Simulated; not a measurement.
**WS2, response to strain**

Start from WS₂ (space group P6_3/mmc, No. 194; layered, stacked along the Cartesian z axis).

```xyz
6
Lattice="3.1541 0.0000 0.0000 -1.5771 2.7316 0.0000 0.0000 0.0000 12.1408" Properties=species:S:1:pos:R:3 pbc="T T T"
W      1.5771     0.9105     9.1056
W      0.0000     1.8210     3.0352
S      1.5771     0.9105     4.6099
S      0.0000     1.8210    10.6803
S      0.0000     1.8210     7.5309
S      1.5771     0.9105     1.4605
```

Cartesian axes are those of the cell as printed.

Strains are applied to the cell and any free atomic positions relax.

The values are results of PBE-D3(BJ)/PAW, scalar-relativistic without spin-orbit coupling, not measurements.

Notes on the quantities. pressure: mean of the normal stresses, compression positive; energy relative to the base: free energy F.

```json
[
 {"change": "base", "gap character": "–", "pressure": "0.00 GPa", "largest internal atomic displacement": "–", "energy relative to the base": "0 meV/atom"},
 {"change": "uniaxial strain ε_xx = +0.60 %", "gap character": "indirect, Γ → Σ₀–Γ (47 % along)", "pressure": "-0.62 GPa", "largest internal atomic displacement": "–", "energy relative to the base": "+0.5 meV/atom"},
 {"change": "uniaxial strain ε_xx = +1.20 %", "gap character": "indirect, Γ → k = (0.167, 0.167, 0) in the run's primitive reciprocal basis", "pressure": "-1.23 GPa", "largest internal atomic displacement": "0.011 Å", "energy relative to the base": "+1.9 meV/atom"},
 {"change": "uniaxial strain ε_xx = +1.80 %", "gap character": "indirect, Γ → k = (0.167, 0.167, 0) in the run's primitive reciprocal basis", "pressure": "-1.80 GPa", "largest internal atomic displacement": "0.013 Å", "energy relative to the base": "+4.3 meV/atom"},
 {"change": "uniaxial strain ε_xx = +2.40 %", "gap character": "indirect, Γ → k = (0.167, 0.167, 0) in the run's primitive reciprocal basis", "pressure": "?", "largest internal atomic displacement": "0.017 Å", "energy relative to the base": "+7.4 meV/atom"},
 {"change": "uniaxial strain ε_xx = +3.00 %", "gap character": "indirect, Γ → k = (0.167, 0.167, 0) in the run's primitive reciprocal basis", "pressure": "?", "largest internal atomic displacement": "0.025 Å", "energy relative to the base": "+11 meV/atom"}
]
```

What belongs in the blanks?


- uniaxial strain ε_xx = +2.40 %, pressure: -2.35 GPa
- uniaxial strain ε_xx = +3.00 %, pressure: -2.89 GPa

Spin-orbit coupling, missing from the scalar runs, can matter with W. Whether these cells are dynamically stable was not tested. Labels are those of the standard path for the cell's own space group.
